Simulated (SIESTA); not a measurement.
SIESTA run on CaGaN (P1, 6 atoms in the cell): self-consistent single point.

Computed with LDA PW92, numerical atomic orbitals TZP, PseudoDojo LDA standard norm-conserving potentials (rewritten from UPF to PSML) (SIESTA).

The change in words: atoms moved at random. Reference geometry:
```yaml
crystal:
  lattice:
    - [3.57006, 0.00000, 0.00000]
    - [0.00000, 3.57006, 0.00000]
    - [0.00000, 0.00000, 7.51493]
  atoms:
    - { symbol: Ca, position: [0.50000, 0.00000, 0.64921] }
    - { symbol: Ca, position: [0.00000, 0.50000, 0.35079] }
    - { symbol: Ga, position: [0.00000, 0.50000, 0.91869] }
    - { symbol: Ga, position: [0.50000, 0.00000, 0.08131] }
    - { symbol: N, position: [0.00000, 0.50000, 0.67284] }
    - { symbol: N, position: [0.50000, 0.00000, 0.32716] }
```

Reference input (self-consistent single point, DFT, LDA PW92, numerical atomic orbitals TZP, PseudoDojo LDA standard norm-conserving potentials (rewritten from UPF to PSML)): XC.functional = LDA; XC.authors = PW92; potentials = PseudoDojo LDA standard; PAO.BasisSize = TZP; PAO.EnergyShift = 0.01 Ry; MeshCutoff = 300 Ry; kgrid.MonkhorstPack = 8 8 4; OccupationFunction = MP; OccupationMPOrder = 0; ElectronicTemperature = 0.136 eV; MaxSCFIterations = 150; SCF.Mixer.Method = Broyden. This run's input differs from it in these lines:

```diff
@@ -19,8 +19,8 @@
 %block AtomicCoordinatesAndAtomicSpecies
-     1.785030000    0.000000000    4.878767705  1
-     0.000000000    1.785030000    2.636162295  1
-     0.000000000    1.785030000    6.903891042  2
-     1.785030000    0.000000000    0.611038958  2
-     0.000000000    1.785030000    5.056345501  3
-     1.785030000    0.000000000    2.458584499  3
+     1.800124214    0.013319894    4.886207486  1
+    -0.033165857    1.813133512    2.624904930  1
+     0.021074064    1.768693405    6.947349882  2
+     1.804776002    0.011020775    0.688202260  2
+    -0.041623330    1.757408446    4.983623524  3
+     1.803904907   -0.008482463    2.414509434  3
 %endblock AtomicCoordinatesAndAtomicSpecies
```

The program printed (abridged):

```
        iscf     Eharris(eV)        E_KS(eV)     FreeEng(eV)     dDmax    Ef(eV) dHmax(eV)
   scf:    1    -6765.038054    -6809.611829    -6809.618270  2.374775 -5.082143 15.321910
   scf:    2    -6828.211394    -6822.744487    -6822.749607  0.577316 -5.675500  2.511155
   scf:    3    -6823.292296    -6823.173149    -6823.178799  0.157974 -5.572956  1.867348
   scf:    4    -6822.969425    -6823.192891    -6823.198102  0.087867 -5.426790  1.542695
   scf:    5    -6823.292601    -6823.313206    -6823.318800  0.046681 -5.469820  0.497946
   [... 4 lines left out ...]
   scf:   10    -6823.329513    -6823.329512    -6823.335081  0.000449 -5.460744  0.001880
   scf:   11    -6823.329513    -6823.329513    -6823.335082  0.000259 -5.460488  0.001054
   scf:   12    -6823.329513    -6823.329513    -6823.335082  0.000170 -5.460305  0.000539
   scf:   13    -6823.329513    -6823.329513    -6823.335082  0.000094 -5.460195  0.000288
SCF Convergence by DM+H criterion
max |DM_out - DM_in|         :     0.0000943933
max |H_out - H_in|      (eV) :     0.0002878520
SCF cycle converged after 13 iterations

Using DM_out to compute the final energy and forces

siesta: E_KS(eV) =            -6823.3295

siesta: E_KS - E_eggbox =     -6823.3295

siesta: Atomic forces (eV/Ang):
     1   -0.349808   -0.246639    0.468039
     2    0.401417   -0.232775   -0.457947
     3   -0.107550    0.032428   -1.614248
     4   -0.098994    0.032708   -2.782231
     5    0.414294    0.248767    1.864723
     6   -0.262867    0.165167    2.522484
   Tot   -0.003507   -0.000344    0.000819
   Max    2.782231
   Res    1.089531    sqrt( Sum f_i^2 / 3N )
   Max    2.782231    constrained

   [... lines left out ...]
siesta: FreeEng =     -6823.335082
siesta: Cell volume =         95.780251 Ang**3
siesta:          14.86488024          3.19918676  kBar
   [... lines left out ...]
             -0.266  -0.007   0.493  -0.007   0.009   0.010   0.013   0.010

              0.002

mulliken: Qtot =       56.000

Mulliken Atomic Populations:
Atom #   charge [q] valence [e]  Species
     1     1.234911    8.765089  Ca
     2     1.308624    8.691376  Ca
     3    -0.471598   13.471598  Ga
     4    -0.538475   13.538475  Ga
     5    -0.790193    5.790193  N
     6    -0.743269    5.743269  N
 Total     0.000000
```

The run converged in 13 iterations. Against the reference run the free energy rises by 46.3 meV/atom, the pressure goes from -0.20 to 1.49 GPa and the largest force goes from 0.576 to 2.784 eV/Å.

The starting cell comes from a database of computed structures (which also holds hypothetical and non-ambient phases and stackings), without a prior relaxation at this level. For this run, on top of that: atoms moved at random. Values carry the incompleteness of an atom-centred basis. Forces in this geometry exceed 1 eV/Å. The run gives no clean gap (levels at the Fermi energy touch, overlap or are partly filled at this smearing), which alone does not show that the compound is a metal.

Cost on one core of a shared machine: roughly 70 s.
